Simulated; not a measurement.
## One base run on Ge₃N₄ (Fd-3m, 14 atoms in the cell) and variants with one or two settings moved

```
Ge3N4
1.0
    0.00000     4.05359     4.05359
    4.05359     0.00000     4.05359
    4.05359     4.05359     0.00000
Ge N
6 8
Cartesian
  5.06699   5.06699   5.06699
  5.06699   3.04019   3.04019
  3.04019   3.04019   5.06699
  3.04019   5.06699   3.04019
  0.00000   0.00000   0.00000
  2.02680   2.02680   2.02680
  5.00084   3.10635   5.00084
  7.02763   7.02763   7.02763
  3.10635   5.00084   5.00084
  5.13314   5.13314   7.02763
  5.00084   5.00084   3.10635
  7.02763   5.13314   5.13314
  3.10635   3.10635   3.10635
  5.13314   7.02763   5.13314
```

Base run A: PBE0, PAW files made with PBE, self-consistent single point.

Its settings: basis.ecutwfc = 420 eV; kpoints.mp_grid.grid = 3 3 3; hamiltonian.xc = pbe0; hamiltonian.pseudopotentials = {kind: paw} (the program's default PAW files); scf.occupations.method = gaussian; scf.occupations.width = 0.01 eV.

The starting cell comes from a database of computed structures (which also holds hypothetical and non-ambient phases and stackings), without a prior relaxation at this level. Its lattice was rescaled by a random factor within 2.5 % of one. In the base run, with a pressure of about 9 GPa the cell is away from its equilibrium volume at this level. The program's pressure includes its estimate of the finite-basis (Pulay) stress.

ΔF is the free energy per atom less that of run A. A dash stands where there is no value to compare (another energy zero or no entropy term, no result, no spin, no clean gap, or a mesh too coarse for one). Absolute energies have different zeros for different potentials, functionals, Hubbard and dispersion terms and are not compared across them.

Runs D sample the zone with one or two k-points, far too few for so small a cell.

Run A gave: pressure (GPa) 8.61; largest force (eV/Å) 0.199; gap on the mesh (eV) 4.378; k-points 4.

Runs:
- B: hamiltonian.xc: pbe0 → pbe [PBE]
- C: hamiltonian.xc: pbe0 → hse06 [HSE06]
- D: kpoints.mp_grid.grid: 3 3 3 → 1 1 1; kpoints.mp_grid.shift: default → 0.5 0.5 0.5
- E: scf.convergence.dr2_threshold: default (1e-07 eV) → 1e-06 eV
- F: scf.mixing.algorithm: default (the program chose MSR1) → anderson; scf.mixing.beta: default → 0.2
- G: basis.precision: default → f64

### Question
What does run B change against A?

### Answer
The pressure goes from 8.61 to 19.50 GPa, the largest force goes from 0.199 to 0.297 eV/Å and the gap on the mesh goes from 4.378 to 2.419 eV.

### Question
What does run D change against A?

### Answer
The free energy rises by 5.3 meV/atom, the pressure goes from 8.61 to 8.88 GPa, the largest force goes from 0.199 to 0.855 eV/Å and the gap on the mesh goes from 4.378 to 6.488 eV.

```
run  ΔF (meV/atom)  pressure (GPa)  largest force (eV/Å)  gap on the mesh (eV)  k-points
---  -------------  --------------  --------------------  --------------------  --------
A             0.00            8.61                 0.199                 4.378         4
B                –           19.50                 0.297                 2.419         4
C                –            8.69                 0.193                 3.647         4
D              5.3            8.88                 0.855                 6.488         1
E             0.00            8.61                 0.199                 4.378         4
F             0.00            8.61                 0.199                 4.378         4
G             0.00            8.61                 0.199                 4.378         4
```

Keys are those of the program.
